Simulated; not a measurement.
A 191-atom cell of N vacancy (broken-bond start) in wurtzite AlN, charge 0, off equilibrium (a step of a relaxation). Computed with PBE, PAW (plane waves to 420 eV). Γ-point k-points, spin-polarised from a moment of 1 μB. The relaxation began from the geometry relaxed at the charge before, with small random moves. Other starts of this defect can end lower.

```
191
Lattice="12.521 0.000 0.000 0.000 10.844 0.000 0.000 0.000 15.054" Properties=species:S:1:pos:R:3 pbc="T T T"
Al    -0.017     1.798     5.010
Al    -0.004     3.612     2.541
Al     1.578     0.908     2.474
Al     1.577     4.527     5.007
N     -0.008     3.635     4.398
N      1.571     0.899     4.389
N      1.550     4.512     1.898
Al     0.000     1.810    10.013
Al    -0.002     3.616     7.512
Al     1.562     0.907     7.504
Al     1.564     4.521    10.016
N      0.000     1.808     6.900
N     -0.003     3.615     9.423
N      1.564     0.906     9.424
N      1.562     4.518     6.916
Al     0.013     1.770    14.964
Al    -0.005     3.614    12.511
Al     1.572     0.899    12.507
Al     1.552     4.510    15.027
N      0.000     1.808    11.938
N     -0.010     3.615    14.471
N      1.563     0.916    14.420
N      1.566     4.515    11.936
Al    -0.001     7.228     5.002
Al    -0.011     9.044     2.489
Al     1.558     6.317     2.497
Al     1.563     9.940     4.995
N      0.000     7.230     1.899
N      0.002     9.037     4.410
N      1.564     6.325     4.404
N      1.540     9.963     1.897
Al    -0.003     7.231    10.020
Al    -0.002     9.036     7.504
Al     1.562     6.328     7.510
Al     1.565     9.942    10.012
N     -0.004     7.230     6.914
N     -0.004     9.035     9.423
N      1.563     6.324     9.426
N      1.564     9.942     6.909
Al     0.000     7.218    15.033
Al     0.001     9.035    12.522
Al     1.566     6.324    12.529
Al     1.552     9.916    15.023
N     -0.004     7.225    11.934
N     -0.002     9.034    14.444
N      1.562     6.314    14.441
N      1.562     9.938    11.934
Al     3.126     1.811     4.996
Al     3.138     3.615     2.478
Al     4.694     0.895     2.494
Al     4.695     4.519     5.005
N      3.086     1.812     1.898
N      3.128     3.612     4.406
N      4.693     0.909     4.404
N      4.685     4.507     1.896
Al     3.130     1.810    10.011
Al     3.135     3.615     7.506
Al     4.692     0.902     7.508
Al     4.696     4.519    10.020
N      3.128     1.806     6.907
N      3.131     3.614     9.424
N      4.693     0.901     9.421
N      4.694     4.520     6.912
Al     3.136     1.808    15.007
Al     3.132     3.613    12.524
Al     4.694     0.904    12.522
Al     4.699     4.519    15.035
N      3.134     1.809    11.929
N      3.127     3.616    14.437
N      4.689     0.906    14.443
N      4.699     4.518    11.931
Al     3.133     7.229     5.005
Al     3.132     9.030     2.493
Al     4.692     6.326     2.489
Al     4.696     9.938     5.004
N      3.121     7.226     1.898
N      3.130     9.037     4.407
N      4.694     6.327     4.404
N      4.688     9.940     1.892
Al     3.131     7.230    10.018
Al     3.127     9.039     7.507
Al     4.694     6.327     7.512
Al     4.695     9.939    10.014
N      3.130     7.230     6.914
N      3.130     9.038     9.424
N      4.692     6.327     9.425
N      4.694     9.943     6.913
Al     3.126     7.223    15.035
Al     3.129     9.037    12.524
Al     4.697     6.326    12.527
Al     4.692     9.938    15.034
N      3.129     7.227    11.935
N      3.121     9.037    14.449
N      4.696     6.327    14.442
N      4.695     9.938    11.935
Al     6.257     1.808     4.998
Al     6.256     3.620     2.491
Al     7.819     0.898     2.491
Al     7.820     4.524     4.997
N      6.257     1.809     1.895
N      6.260     3.618     4.401
N      7.828     0.905     4.401
N      7.826     4.520     1.895
Al     6.263     1.807    10.018
Al     6.262     3.616     7.509
Al     7.823     0.903     7.508
Al     7.823     4.519    10.015
N      6.261     1.809     6.913
N      6.259     3.617     9.425
N      7.823     0.905     9.422
N      7.824     4.519     6.912
Al     6.262     1.811    15.032
Al     6.259     3.616    12.523
Al     7.824     0.900    12.526
Al     7.826     4.524    15.040
N      6.263     1.806    11.933
N      6.259     3.614    14.443
N      7.834     0.906    14.447
N      7.824     4.519    11.931
Al     6.255     7.229     4.999
Al     6.257     9.036     2.486
Al     7.825     6.329     2.488
Al     7.824     9.940     5.000
N      6.256     7.229     1.895
N      6.255     9.040     4.402
N      7.824     6.330     4.402
N      7.825     9.944     1.895
Al     6.257     7.229    10.019
Al     6.260     9.036     7.507
Al     7.827     6.329     7.509
Al     7.824     9.939    10.022
N      6.259     7.231     6.913
N      6.258     9.038     9.427
N      7.825     6.326     9.422
N      7.826     9.942     6.913
Al     6.262     7.230    15.033
Al     6.256     9.035    12.527
Al     7.823     6.325    12.528
Al     7.828     9.941    15.032
N      6.259     7.231    11.935
N      6.262     9.041    14.442
N      7.823     6.329    14.444
N      7.825     9.943    11.935
Al     9.380     1.819     4.997
Al     9.406     3.623     2.500
Al    10.965     0.907     2.507
Al    10.947     4.530     5.007
N      9.414     1.814     1.886
N      9.390     3.620     4.398
N     10.976     0.911     4.382
N     10.951     4.495     1.896
Al     9.389     1.811    10.013
Al     9.387     3.615     7.508
Al    10.950     0.904     7.513
Al    10.955     4.521    10.015
N      9.393     1.806     6.912
N      9.389     3.614     9.421
N     10.957     0.906     9.425
N     10.956     4.518     6.913
Al     9.370     1.819    15.032
Al     9.386     3.613    12.522
Al    10.951     0.903    12.514
Al    10.967     4.499    15.031
N      9.390     1.811    11.933
N      9.390     3.612    14.439
N     10.975     0.909    14.439
N     10.953     4.518    11.934
Al     9.386     7.235     5.000
Al     9.396     9.043     2.489
Al    10.960     6.330     2.495
Al    10.956     9.933     5.006
N      9.394     7.235     1.902
N      9.388     9.044     4.403
N     10.956     6.327     4.402
N     10.966     9.949     1.910
Al     9.392     7.229    10.018
Al     9.386     9.041     7.509
Al    10.953     6.329     7.512
Al    10.953     9.936    10.018
N      9.390     7.228     6.914
N      9.389     9.038     9.428
N     10.952     6.326     9.423
N     10.953     9.946     6.911
Al     9.391     7.225    15.035
Al     9.392     9.034    12.526
Al    10.951     6.325    12.527
Al    10.969     9.920    15.030
N      9.395     7.229    11.938
N      9.396     9.037    14.451
N     10.954     6.313    14.449
N     10.953     9.938    11.934
```

**Question.** Which atoms (counted from 1) feel the largest forces, and how much energy is released by the end of this relaxation?

**Answer.** 
```tsv
atom	Fx	Fy	Fz	size (eV/Å)
N5	0.20	0.31	1.34	1.39
N22	0.83	-0.69	-0.63	1.25
N150	-0.73	-0.47	0.84	1.21
Al1	0.43	0.52	-1.00	1.21
N166	-0.96	-0.36	-0.45	1.12
Al3	-1.09	0.24	-0.02	1.11
```
Relaxation lowers the energy by 0.50 eV.
